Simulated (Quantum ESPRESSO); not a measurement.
Quantum ESPRESSO run on Ba3Ga2S6 (C2/c, 22 atoms in the cell): self-consistent single point.

Level of theory: LDA (PZ), GBRV 1.5 ultrasoft (LDA) pseudopotentials (plane waves; Quantum ESPRESSO 7.5).

```
CELL_PARAMETERS angstrom
      4.56884    -7.26872     0.00000
      4.56884     7.26872     0.00000
     -0.28365     0.00000     9.15689
ATOMIC_POSITIONS crystal
  Ba 0.96405 0.03595 0.25000
  Ba 0.03595 0.96405 0.75000
  Ba 0.54175 0.26545 0.49091
  Ba 0.45825 0.73455 0.50909
  Ba 0.73455 0.45825 0.00909
  Ba 0.26545 0.54175 0.99091
  Ga 0.65399 0.98031 0.93229
  Ga 0.34601 0.01969 0.06771
  Ga 0.01969 0.34601 0.56771
  Ga 0.98031 0.65399 0.43229
  S  0.91598 0.53092 0.66546
  S  0.08402 0.46908 0.33454
  S  0.46908 0.08402 0.83454
  S  0.53092 0.91598 0.16546
  S  0.36797 0.26899 0.16699
  S  0.63203 0.73101 0.83301
  S  0.73101 0.63203 0.33301
  S  0.26899 0.36797 0.66699
  S  0.91805 0.20147 0.95797
  S  0.08195 0.79853 0.04203
  S  0.79853 0.08195 0.54203
  S  0.20147 0.91805 0.45797
```

Reference input (self-consistent single point, DFT, LDA (PZ), plane waves, GBRV 1.5 ultrasoft (LDA) pseudopotentials): ecutwfc = 50 Ry; ecutrho = 250 Ry; occupations = fixed; potentials = {Ba: ba_lda_v1.uspp.F.UPF, Ga: ga_lda_v1.4.uspp.F.UPF, S: s_lda_v1.4.uspp.F.UPF}; K_POINTS = automatic 2 2 2 0 0 0; nbnd = 108; conv_thr = 1e-10 Ry; mixing_beta = 0.4. This run's input differs from it in these lines:

```diff
@@ -18,3 +18,3 @@
 &ELECTRONS
- conv_thr = 1e-10
+ conv_thr = 7.3e-03
  mixing_beta = 0.4
```

The program printed (abridged):

```
     Self-consistent Calculation

     iteration #  1     ecut=    50.00 Ry     beta= 0.40

     negative rho (up, down):  5.783E-01 0.000E+00

     total energy              =   -2372.50752545 Ry
     estimated scf accuracy    <       4.29374649 Ry

     iteration #  2     ecut=    50.00 Ry     beta= 0.40

     negative rho (up, down):  5.648E-01 0.000E+00

     total energy              =   -2373.52297865 Ry
     estimated scf accuracy    <       0.23380077 Ry

     iteration #  3     ecut=    50.00 Ry     beta= 0.40

     negative rho (up, down):  5.568E-01 0.000E+00

     total energy              =   -2373.57431353 Ry
     estimated scf accuracy    <       0.05233285 Ry

     iteration #  4     ecut=    50.00 Ry     beta= 0.40

     negative rho (up, down):  5.466E-01 0.000E+00

     total energy              =   -2373.57487345 Ry
     estimated scf accuracy    <       0.01173969 Ry

     iteration #  5     ecut=    50.00 Ry     beta= 0.40
     c_bands:  1 eigenvalues not converged

     negative rho (up, down):  5.444E-01 0.000E+00
     End of self-consistent calculation

     highest occupied, lowest unoccupied level (ev):     5.7153    8.2497

!    total energy              =   -2373.57613827 Ry
     estimated scf accuracy    <       0.00279538 Ry

     convergence has been achieved in   5 iterations

     negative rho (up, down):  5.444E-01 0.000E+00

     Forces acting on atoms (cartesian axes, Ry/au):

     atom    1 type  1   force =     0.00000000   -0.00261146    0.00000000
     atom    2 type  1   force =     0.00000000    0.00261146    0.00000000
     atom    3 type  1   force =    -0.00312601    0.00165881    0.00056623
     atom    4 type  1   force =     0.00312601   -0.00165881   -0.00056623
     atom    5 type  1   force =     0.00312601    0.00165881   -0.00056623
     atom    6 type  1   force =    -0.00312601   -0.00165881    0.00056623
   [... lines left out ...]
     Total force =     0.056576     Total SCF correction =     0.107472
   [... lines left out ...]

     negative rho (up, down):  5.444E-01 0.000E+00
          total   stress  (Ry/bohr**3)                   (kbar)     P=      -59.68
  -0.00041444   0.00000000   0.00000547          -60.97        0.00        0.81
   0.00000000  -0.00040308   0.00000000            0.00      -59.29        0.00
   0.00000547   0.00000000  -0.00039952            0.81        0.00      -58.77

   JOB DONE.
```

The run met its very loose threshold in 5 iterations, so its forces and stress aren't converged. Against the reference run the free energy stays essentially unchanged (within 1 meV/atom), the pressure goes from -3.23 to -5.97 GPa, the largest force goes from 0.097 to 0.709 eV/Å and the gap on the mesh goes from 2.488 to 2.534 eV. The full log also holds: “SCF correction compared to forces is large: reduce conv_thr to get better values”.

The starting cell comes from a database of computed structures (which also holds hypothetical and non-ambient phases and stackings), without a prior relaxation at this level. The reference run's pressure of -3.23 GPa shows that the cell is away from its equilibrium volume at this level; the further drop to -5.97 GPa is an artefact of the loose conv_thr, as is the rise in the largest force.

Cost on one core of a shared machine: roughly 6 min.
